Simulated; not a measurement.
## The (110) surface of rutile TiO2 in its 1x1 cell (cut with top plane O, bottom plane O), outermost plane spacing 1.28 Å in the ideal cut

Level of theory: PBE (plane waves to 420 eV, PAW).

Model: 12-atom slab, O8Ti4, 5.8 Å thick at the start (only two O-Ti2O2-O layers: the surface energy and relaxation energy are this thin slab's own, and can differ markedly from a thick slab's), 9x4x1 mesh, Fermi-Dirac 0.025 eV, dipole correction, all atoms relaxed; held to the start's symmetry, so lower structures may exist; no spin, no spin-orbit, no U.

```
Property                                                     Value
-----------------------------------  -----------------------------
surface energy (mean of both faces)                     17 meV/Å^2
surface energy before relaxation                         1.26 J/m²
energy released by relaxation                              2.41 eV
cost                                 very roughly 100 core-seconds
```
